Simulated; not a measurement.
**Band gap of CsCl-type RbAu: levels of theory against measurement**

Reference value: 2.5 eV (measured, room temperature, not corrected to a static lattice; as tabulated in Setten et al. (2017), arXiv:1709.07349).

```
level (code)              value (eV)  difference (eV)
-------------------  ---------------  ---------------
PBEsol+SOC  0.12 (indirect)            -2.38
r²SCAN+SOC  0.50 (indirect)            -2.00
HSE06+SOC   0.29 (indirect)            -2.21
```

Of these levels r²SCAN+SOC (-2.00 eV) comes nearest. PBEsol+SOC (-2.38 eV) lies farthest from it. No level tried lands within 0.3 eV. Even the nearest is off by 2.00 eV. These differences needn't all be misses of the functionals: the computed gaps are indirect, while a gap measured by optical absorption can reflect the stronger direct transitions and lie above the smallest gap. The smallest direct gaps computed are 1.11 eV (PBEsol+SOC), 1.41 eV (r²SCAN+SOC) and 1.35 eV (HSE06+SOC), still well below the measured value.

Semilocal Kohn–Sham gaps run low as a rule, and all computed values are for a static lattice, while measured ones hold electron–phonon shifts unless said otherwise.  Values are at the measured cell. Cutoffs and k meshes differ between the levels. The program's density-functional and Hartree–Fock values are scalar-relativistic unless marked +SOC, with PAW data made under PBE.

Differences are worked out from the printed values.

The program is a code for electronic structure.
